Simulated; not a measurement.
```xyz
2
Lattice="0.0000 2.9517 2.9517 2.9517 0.0000 2.9517 2.9517 2.9517 0.0000" Properties=species:S:1:pos:R:3 pbc="T T T"
Ge     0.0000     0.0000     0.0000
Te     2.9517     2.9517     2.9517
```

The cell is a database entry relaxed within its symmetry; it need not be the phase found at ambient conditions. At this level the gap is small or closed, and a narrow smearing was used.

Q: Is this relaxed cell dynamically stable according to harmonic phonons (finite displacements on a 6×6×6 mesh, PBEsol k mesh 12×12×12, fermi-dirac smearing of 0.03 eV)? If not, where is the strongest instability?

A: No. The softest mode is 83i cm⁻¹ at q = (0.000, 0.000, 0.000) in fractions of the reciprocal vectors of this cell, and 1 of the 216 wave vectors of the mesh carry a mode beyond 15i cm⁻¹.
